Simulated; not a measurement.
Reference: BP (F-43m), r2SCAN with spin-orbit coupling, rigid bands (plane waves, PAW); axes and stresses refer to this cell.

```xyz
2
Lattice="0.0000 2.2683 2.2683 2.2683 0.0000 2.2683 2.2683 2.2683 0.0000" Properties=species:S:1:pos:R:3 pbc="T T T"
B      0.0000     0.0000     0.0000
P      1.1341     1.1341     1.1341
```

The Seebeck coefficient, p-type 1e19 cm⁻³ is 317 μV/K and the Seebeck coefficient, n-type 1e19 cm⁻³ is -335 μV/K. The band gap is 1.40 eV.

| Change | Seebeck coefficient, p-type 1e19 cm⁻³ | Seebeck coefficient, n-type 1e19 cm⁻³ | band gap |
|---|---|---|---|
| biaxial stress xx = yy = -2 GPa (compression positive) | 283 μV/K | -282 μV/K | 1.31 eV |
| biaxial stress xx = yy = 1 GPa (compression positive) | 311 μV/K | -323 μV/K | 1.37 eV |
| uniaxial stress along [110] of 1 GPa (compression positive) | [?] | -332 μV/K | 1.38 eV |
| uniaxial stress along [110] of 2 GPa (compression positive) | 300 μV/K | -324 μV/K | 1.35 eV |
| uniaxial stress along [111] of -1 GPa (compression positive) | [?] | -336 μV/K | 1.39 eV |
| uniaxial stress along [111] of 2 GPa (compression positive) | [?] | -337 μV/K | 1.37 eV |

### Question
Fill in the missing entries.

### Answer

- uniaxial stress along [110] of 1 GPa (compression positive), Seebeck coefficient, p-type 1e19 cm⁻³: 314 μV/K
- uniaxial stress along [111] of -1 GPa (compression positive), Seebeck coefficient, p-type 1e19 cm⁻³: 315 μV/K
- uniaxial stress along [111] of 2 GPa (compression positive), Seebeck coefficient, p-type 1e19 cm⁻³: 308 μV/K

Seebeck coefficients are averages over the three Cartesian directions, which differ under uniaxial or biaxial stress, for the stated density at 300 K, with one relaxation time for all states and whether or not that doping can be reached. Stresses and pressures are the targets of the relaxation.  The structure type is held under load, also where the real crystal would transform.
